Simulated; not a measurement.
Unnamed-code run on GaSe (P6_3/mmc, 8 atoms in the cell): self-consistent single point

Method of the run: PBE, PAW files (plane waves; the unnamed code).

Input as run:

Unnamed-code input:
```yaml
crystal:
  lattice:
    - [3.792942, 0.000000, 0.000000]
    - [-1.896471, 3.284784, 0.000000]
    - [0.000000, 0.000000, 16.614848]
  atoms:
    - { symbol: Ga, position: [0.333333, 0.666667, 0.176140] }
    - { symbol: Ga, position: [0.666667, 0.333333, 0.823860] }
    - { symbol: Ga, position: [0.666667, 0.333333, 0.676140] }
    - { symbol: Ga, position: [0.333333, 0.666667, 0.323860] }
    - { symbol: Se, position: [0.333333, 0.666667, 0.606130] }
    - { symbol: Se, position: [0.666667, 0.333333, 0.393870] }
    - { symbol: Se, position: [0.666667, 0.333333, 0.106130] }
    - { symbol: Se, position: [0.333333, 0.666667, 0.893870] }
basis:
  ecutwfc: 420.0
kpoints:
  mp_grid: { grid: [5, 5, 1] }
hamiltonian:
  xc: pbe
  pseudopotentials: { paw: { folder: ./paw }, kind: paw }
scf:
  occupations: { method: fixed }
output:
  forces: true
  eigenvalues: true
  stress: true
```

Log, with long lists cut:

```
WARN the atoms were moved onto the symmetric positions of the space group found under crystal.symmetry.tolerance 1.0e-5 (fractional …
WARN dft: RAYON_NUM_THREADS=1 ignored (pool sized by the plan → 1); use --threads N
Pseudopotentials: kind: paw
Pseudopotential: Ga, paw, valence charge 13
Pseudopotential: Se, paw, valence charge 16
Crystal: 8 atoms, lattice volume = 207.004 Å³
Basis set: ecut = 420 eV, 4051 PW (Γ), exchange–correlation on 54×54×240 points (8 copies of the dense FFT grid, shifted against one another)
Bands: 70, of which v1, the nominal top of the filled ones, is band 58 counted from 1 (57 counted from 0)
Symmetry: 24 space group operations
Space group: P63/mmc (ITA 194), of the structure as read, at distance tolerance 5.9e-5 Å
k-points: 5 of 25
Initial density: superposition of atomic densities (chi_scale 0.1, normalization cell, long waves kept (reshape's long-wave potential 0.74 eV rms))
Initial wavefunctions: pseudopotential atomic-orbital guess
Eigensolver: davidson
Functional: x = pbe(κ = 0.804, μ = 0.2195149727645171), c = pbe(β = 0.06672455060314922)
SCF iter   1: F=—  HF=-37018.827912 eV  |F-HF|=—  |Δ(HF+E_count)|=         —  Δρ=6.42e-2  dr2=2.94e1  ethr=3.10e-3  ⟨swp⟩=4.8  Hψ=1080  notcnv=0  defer=47
all-band conjugate gradients solve this SCF's bands
preconditioner: auto → Resta (q_TF=auto, 2.477 Å⁻¹)
SCF iter   2: F=—  HF=-37013.570713 eV  |F-HF|=—  |Δ(HF+E_count)|=    5.26e0  Δρ=2.44e-2  dr2=9.24e-1  ethr=3.10e-3  ⟨swp⟩=3.8  Hψ=650  notcnv=0  defer=45
SCF iter   3: F=—  HF=-37013.179875 eV  |F-HF|=—  |Δ(HF+E_count)|=   3.91e-1  Δρ=1.54e-2  dr2=3.26e-1  ethr=7.96e-4  ⟨swp⟩=2.0  Hψ=608  notcnv=0  defer=47
SCF iter   4: F=—  HF=-37013.110142 eV  |F-HF|=—  |Δ(HF+E_count)|=   6.97e-2  Δρ=4.04e-3  dr2=4.10e-2  ethr=2.81e-4  ⟨swp⟩=2.0  Hψ=514  notcnv=0  defer=47
SCF iter   5: F=—  HF=-37013.088889 eV  |F-HF|=—  |Δ(HF+E_count)|=   2.13e-2  Δρ=1.35e-3  dr2=5.81e-3  ethr=3.53e-5  ⟨swp⟩=2.0  Hψ=512  notcnv=0  defer=49
SCF iter   6: F=—  HF=-37013.092485 eV  |F-HF|=—  |Δ(HF+E_count)|=   3.60e-3  Δρ=6.44e-4  dr2=7.23e-4  ethr=5.01e-6  ⟨swp⟩=2.0  Hψ=611  notcnv=0  defer=50
SCF iter   7: F=—  HF=-37013.092742 eV  |F-HF|=—  |Δ(HF+E_count)|=   2.57e-4  Δρ=1.55e-4  dr2=1.02e-4  ethr=6.23e-7  ⟨swp⟩=2.0  Hψ=611  notcnv=0  defer=50
SCF iter   8: F=—  HF=-37013.092907 eV  |F-HF|=—  |Δ(HF+E_count)|=   1.64e-4  Δρ=5.25e-5  dr2=1.14e-5  ethr=8.75e-8  ⟨swp⟩=3.0  Hψ=567  notcnv=0  defer=43
SCF iter   9: F=—  HF=-37013.092901 eV  |F-HF|=—  |Δ(HF+E_count)|=   5.24e-6  Δρ=1.34e-5  dr2=7.26e-7  ethr=9.80e-9  ⟨swp⟩=2.0  Hψ=432  notcnv=0  defer=39
SCF iter  10: F=-37013.092902 eV  HF=-37013.092902 eV  |F-HF|=6.35e-8  |Δ(HF+E_count)|=   7.17e-7  Δρ=2.72e-6  dr2=1.67e-8  ethr=8.62e-11  ⟨swp⟩=11.8  Hψ=1822  notcnv=0
SCF 1 converged in 10 iterations: F = -37013.092902 eV  dr2 = 1.67e-8
SCF converged after 10 iterations
Free energy (F): -37013.092902 eV
Harris-Foulkes:  -37013.092902 eV  (|F-HF|=6.35e-8)
Internal energy: -37013.092902 eV  (E = F + TS)
E sigma→0 (E₀):  -37013.092902 eV
Fermi energy:    6.351656 eV
--- Per-component energies (eV) ---
  E_band       = -1957.714900
  E_kinetic    = 888.044146
  E_local      = -18480.482531  (includes V_loc(G=0)·N_el)
  E_nonlocal   = -1791.653864
  E_hartree    = 10192.701204
  E_xc         = -593.004732
  E_vxc        = -584.171032  (∫ρ·V_xc dr)
  E_paw        = -16483.082257  (= ΣΔE_a)
  E_vpaw       = -2374.857020  (= ΣTr[D̂ρ^β])
  E_aug_tail   = -0.002427  (compensation charges beyond the density's cutoff)
  E_ewald      = -10745.612442
  E_smearing   = -0.000000  (= −TS)
  E_closure    = 0.000000  (closes the sum)
  Σ components = -37013.092902   (vs F -37013.092902, Δ=0.00e0)
--- Forces (eV/Å), atoms counted from 1 ---
  atom   1  Ga     0.00000000    -0.00000000     0.06091196
  atom   2  Ga     0.00000000     0.00000000    -0.06091196
  atom   3  Ga    -0.00000000     0.00000000     0.06091196
  atom   4  Ga     0.00000000    -0.00000000    -0.06091196
  atom   5  Se     0.00000000     0.00000000    -0.08682268
  atom   6  Se     0.00000000    -0.00000000     0.08682268
  atom   7  Se     0.00000000    -0.00000000    -0.08682268
  atom   8  Se     0.00000000     0.00000000     0.08682268
  max |Σ_I F_I| component: 1.99e-17 eV/Å
--- Stress (GPa, compression-positive) ---
        1.297089      -0.000000       0.000000
        0.000000       1.297089       0.000000
        0.000000      -0.000000       1.277397
  P = ⅓ Tr σ = 1.2905 GPa (12.905 kbar)
  The stress holds the Pulay correction. Without it, at fixed plane waves, as pw.x and ABINIT print it: P = 1.2653 GPa
--- Band table (eV; the first three rows and the last of 5) ---
  k-point 0: bands = ["-41.1934", "-41.1934", "-41.1934", "-41.1934", "-41.1934", "-41.1934", "-41.1934", "-41.1934", "-41.1517", "-41.1517", "-41.1517", "-41.1517", "-41.1516", "-41.1516", "-41.1516", "-41.1516", "-41.1370", "-41.1370", "-41.1370", [...]
  k-point 1: bands = ["-41.1933", "-41.1933", "-41.1933", "-41.1933", "-41.1931", "-41.1931", "-41.1931", "-41.1931", "-41.1517", "-41.1517", "-41.1517", "-41.1517", "-41.1517", "-41.1517", "-41.1516", "-41.1516", "-41.1369", "-41.1369", "-41.1369", [...]
  k-point 2: bands = ["-41.1933", "-41.1933", "-41.1933", "-41.1933", "-41.1927", "-41.1927", "-41.1927", "-41.1927", "-41.1518", "-41.1518", "-41.1518", "-41.1518", "-41.1517", "-41.1517", "-41.1516", "-41.1516", "-41.1367", "-41.1367", "-41.1367", [...]
  k-point 4: bands = ["-41.1932", "-41.1932", "-41.1932", "-41.1932", "-41.1928", "-41.1928", "-41.1928", "-41.1928", "-41.1518", "-41.1518", "-41.1518", "-41.1518", "-41.1517", "-41.1517", "-41.1517", "-41.1517", "-41.1366", "-41.1366", "-41.1366", [...]
```

The run converged in 10 iterations.

The starting cell comes from a database of computed structures (which also holds hypothetical and non-ambient phases and stackings), without a prior relaxation at this level. Its lattice was rescaled by a random factor within 2.5 % of one. The unnamed code's pressure includes its estimate of the finite-basis (Pulay) stress.
